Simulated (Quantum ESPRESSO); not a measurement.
Worked example: self-consistent single point of SnSe (Pnma, 8 atoms in the cell) in Quantum ESPRESSO

Method: PBE, GBRV 1.5 ultrasoft (PBE) pseudopotentials (plane waves; Quantum ESPRESSO 7.5).

Input:

```fortran
&control
   calculation = 'scf'
   prefix = 'snse'
   outdir = './tmp'
   pseudo_dir = './'
   tprnfor = .true.
   tstress = .true.
/
&system
   ibrav = 0
   nat = 8
   ntyp = 2
   ecutwfc = 40
   ecutrho = 200
   occupations = 'smearing'
   smearing = 'fd'
   degauss = 0.000734986
/
&electrons
   conv_thr = 1.0e-11
   mixing_beta = 0.3
/
ATOMIC_SPECIES
Sn   118.7100  sn_pbe_v1.4.uspp.F.UPF
Se    78.9710  se_pbe_v1.uspp.F.UPF
ATOMIC_POSITIONS angstrom
Sn    7.0532840029    3.0241282500    1.7297686549
Sn    4.3452259971    1.0080427500    2.8639603451
Sn   10.0444809971    1.0080427500    4.0266331549
Sn    1.3540290029    3.0241282500    0.5670958450
Se    1.6932486605    1.0080427500    2.3390349322
Se    9.7052613395    3.0241282500    2.2546940678
Se    4.0060063395    3.0241282500    0.0421704322
Se    7.3925036605    1.0080427500    4.5515585678
K_POINTS automatic
2 4 3  0 0 0
CELL_PARAMETERS angstrom
  11.3985100000     0.0000000000     0.0000000000
   0.0000000000     4.0321710000     0.0000000000
   0.0000000000     0.0000000000     4.5937290000
```

Log, with long lists cut:

```
     Message from routine setup:
     using ibrav=0 with symmetry is DISCOURAGED, use correct ibrav instead
     G-vector sticks info
     --------------------
     sticks:   dense  smooth     PW     G-vecs:    dense   smooth      PW
     Sum        2623    2093    611                68009    48751    7701

     bravais-lattice index     =            0
     lattice parameter (alat)  =      21.5401  a.u.
     unit-cell volume          =    1424.7839 (a.u.)^3
     number of atoms/cell      =            8
     number of atomic types    =            2
     number of electrons       =        80.00
     number of Kohn-Sham states=           48
     kinetic-energy cutoff     =      40.0000  Ry
     charge density cutoff     =     200.0000  Ry
     scf convergence threshold =      1.0E-11
     mixing beta               =       0.3000
     number of iterations used =            8  plain     mixing
     Exchange-correlation= SLA  PW   PBE  PBE
                           (   1   4   3   4   0   0   0)

     crystal axes: (cart. coord. in units of alat)
               a(1) = (   1.000000   0.000000   0.000000 )
               a(2) = (   0.000000   0.353745   0.000000 )
               a(3) = (   0.000000   0.000000   0.403011 )

     reciprocal axes: (cart. coord. in units 2 pi/alat)
               b(1) = (  1.000000  0.000000  0.000000 )
               b(2) = (  0.000000  2.826892  0.000000 )
               b(3) = (  0.000000  0.000000  2.481320 )

     ./sn_pbe_v1.4.uspp.F.UPF
     Pseudo is Ultrasoft + core correction, Zval = 14.0
     Using radial grid of  891 points,  6 beta functions with:
     Q(r) pseudized with  8 coefficients,  rinner =    1.350   1.350   1.350
                                                       1.350   1.350

     ./se_pbe_v1.uspp.F.UPF
     Pseudo is Ultrasoft + core correction, Zval =  6.0
     Using radial grid of  877 points,  6 beta functions with:
     Q(r) pseudized with  8 coefficients,  rinner =    1.300   1.300   1.300
                                                       1.300   1.300

     atomic species   valence    mass     pseudopotential
     Sn               14.00   118.71000     Sn( 1.00)
     Se                6.00    78.97100     Se( 1.00)

      8 Sym. Ops., with inversion, found ( 6 have fractional translation)

   Cartesian axes

     site n.     atom                  positions (alat units)
         1        Sn     tau(   1) = (   0.6187900   0.2653091   0.1517539  )
         2        Sn     tau(   2) = (   0.3812100   0.0884364   0.2512574  )
         3        Sn     tau(   3) = (   0.8812100   0.0884364   0.3532596  )
         4        Sn     tau(   4) = (   0.1187900   0.2653091   0.0497518  )
         5        Se     tau(   5) = (   0.1485500   0.0884364   0.2052053  )
         6        Se     tau(   6) = (   0.8514500   0.2653091   0.1978060  )
         7        Se     tau(   7) = (   0.3514500   0.2653091   0.0036996  )
         8        Se     tau(   8) = (   0.6485500   0.0884364   0.3993117  )

     number of k points=    12  Fermi-Dirac smearing, width (Ry)=  0.0007
                       cart. coord. in units 2pi/alat
        k(    1) = (   0.0000000   0.0000000   0.0000000), wk =   0.0833333
        k(    2) = (   0.0000000   0.0000000   0.8271065), wk =   0.1666667
        k(    3) = (   0.0000000   0.7067229   0.0000000), wk =   0.1666667
   [... 9 lines left out ...]

     Dense  grid:    68009 G-vectors     FFT dimensions: ( 100,  36,  40)

     Smooth grid:    48751 G-vectors     FFT dimensions: (  90,  32,  36)

     Initial potential from superposition of free atoms

     starting charge      75.9995, renormalised to      80.0000

     Self-consistent Calculation

     iteration #  1     ecut=    40.00 Ry     beta= 0.30
     Davidson diagonalization with overlap
     ethr =  1.00E-02,  avg # of iterations =  3.1

     total energy              =    -811.60838432 Ry
     estimated scf accuracy    <       2.40839321 Ry

     iteration #  2     ecut=    40.00 Ry     beta= 0.30
     Davidson diagonalization with overlap
     ethr =  3.01E-03,  avg # of iterations =  1.7

     total energy              =    -811.42490764 Ry
     estimated scf accuracy    <       0.52287491 Ry

     iteration #  3     ecut=    40.00 Ry     beta= 0.30
     Davidson diagonalization with overlap
     ethr =  6.54E-04,  avg # of iterations =  2.2

     total energy              =    -811.58224190 Ry
     estimated scf accuracy    <       0.04119477 Ry

   [... 14 blocks of this kind left out ...]

     iteration # 18     ecut=    40.00 Ry     beta= 0.30
     Davidson diagonalization with overlap
     ethr =  1.00E-13,  avg # of iterations =  6.8

     total energy              =    -811.59655940 Ry
     estimated scf accuracy    <          1.4E-11 Ry

     iteration # 19     ecut=    40.00 Ry     beta= 0.30
     Davidson diagonalization with overlap
     ethr =  1.00E-13,  avg # of iterations =  1.8

     End of self-consistent calculation

          k = 0.0000 0.0000 0.0000 (  6093 PWs)   bands (ev):

   -13.2239 -13.2067 -13.2004 -13.1909 -13.1906 -13.1863 -13.1862 -13.1812
   -13.1729 -13.1673 -13.1672 -13.1584 -13.1560 -13.1550 -13.1295 -13.1288
   -13.1196 -13.1193 -13.1183 -13.1092  -5.9570  -5.6514  -4.8040  -4.3515
     0.7250   1.6233   2.5577   3.2252   3.2371   4.4446   4.7592   4.8095
     4.8135   5.2347   5.9533   6.1316   6.5336   7.1843   7.3101   7.8849
     8.9851  10.6960  10.7817  10.8170  11.1434  11.6341  11.6706  12.7014

          k = 0.0000 0.0000 0.8271 (  6084 PWs)   bands (ev):

   -13.2162 -13.2044 -13.2030 -13.1945 -13.1935 -13.1913 -13.1863 -13.1837
   -13.1650 -13.1647 -13.1602 -13.1592 -13.1574 -13.1529 -13.1297 -13.1255
   -13.1238 -13.1218 -13.1159 -13.1114  -5.5578  -5.2739  -4.9180  -4.5895
    -0.0097   0.8624   1.2357   1.9679   3.6019   4.9940   5.3676   5.7217
     6.0408   6.0799   6.2295   6.4536   6.6836   7.6201   7.6761   8.0804
     9.2053   9.7534   9.7872  10.3671  10.4798  11.0699  11.1642  11.7306

   [... 10 blocks of this kind left out ...]

     the Fermi energy is     8.7449 ev

!    total energy              =    -811.59655940 Ry
     estimated scf accuracy    <          1.8E-12 Ry
     smearing contrib. (-TS)   =      -0.00000000 Ry
     internal energy E=F+TS    =    -811.59655940 Ry

     The total energy is F=E-TS. E is the sum of the following terms:
     one-electron contribution =    -264.56828964 Ry
     hartree contribution      =     182.31867889 Ry
     xc contribution           =    -290.96493777 Ry
     ewald contribution        =    -438.38201088 Ry

     convergence has been achieved in  19 iterations

     Forces acting on atoms (cartesian axes, Ry/au):

     atom    1 type  1   force =    -0.02143539    0.00000000    0.01717403
     atom    2 type  1   force =     0.02143539    0.00000000   -0.01717403
     atom    3 type  1   force =     0.02143539    0.00000000    0.01717403
     atom    4 type  1   force =    -0.02143539    0.00000000   -0.01717403
     atom    5 type  2   force =    -0.01707425    0.00000000    0.01657038
     atom    6 type  2   force =     0.01707425    0.00000000   -0.01657038
     atom    7 type  2   force =     0.01707425    0.00000000    0.01657038
     atom    8 type  2   force =    -0.01707425    0.00000000   -0.01657038

     Total force =     0.072678     Total SCF correction =     0.000004

          total   stress  (Ry/bohr**3)                   (kbar)     P=       50.04
   0.00036660   0.00000000   0.00000000           53.93        0.00        0.00
   0.00000000   0.00037571   0.00000000            0.00       55.27        0.00
   0.00000000   0.00000000   0.00027815            0.00        0.00       40.92

   JOB DONE.
```

The run converged in 19 iterations.

The starting cell comes from a database of computed structures (which also holds hypothetical and non-ambient phases and stackings), without a prior relaxation at this level. Its lattice was rescaled by a random factor within 2.5 % of one. With a pressure of about 5 GPa the cell is away from its equilibrium volume at this level.

Cost on one core of a shared machine: roughly 4 min.
